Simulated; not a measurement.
Consider Ge in the diamond structure (space group Fd-3m, No. 227; a = 5.700 Å).

Computed with PBE-D3(BJ) (PAW, no spin-orbit coupling).

Free-standing (001) slabs in the unreconstructed 1×1 cell (one atom per layer, no surface dimers), with 15 Å of vacuum; in-plane cell relaxed, no spin polarisation.

One change was made to it. Results:

The excess energy per area of both faces (slab less bulk energy over the cell's area; it tends to twice a surface energy only for thick slabs) amounts to 2.77 J/m² (uncertain by up to 0.03 J/m²); the layer's space group (with vacuum) comes out as P-4m2 (No. 115); the shortest interatomic distance drops by 0.032 Å, from 2.468 Å to 2.437 Å; the in-plane lattice parameter a shrinks by 0.147 Å (4.031 Å → 3.884 Å); the thickness between the outermost nuclei comes out as 2.94 Å.

Problem. Which of these changes matches the shifts?
A. 3 layers
B. 2 layers
C. 1 layer

Solution. A, 3 layers. For comparison, the excess energy per area of both faces in the other runs: 2 layers gives 1.98 J/m²; 1 layer gives 2.10 J/m². Those two contracted in the plane to denser sheets that are no longer cuts of diamond (the single layer to a square lattice), so their values are not surface energies of Ge(001).

The excess energy carries the mismatch between the slab's and the bulk's meshes. Relaxations keep the symmetry of their start, so a distortion to a lower symmetry or another phase is not found. The base started in C2/m and relaxed to Fd-3m at this level.
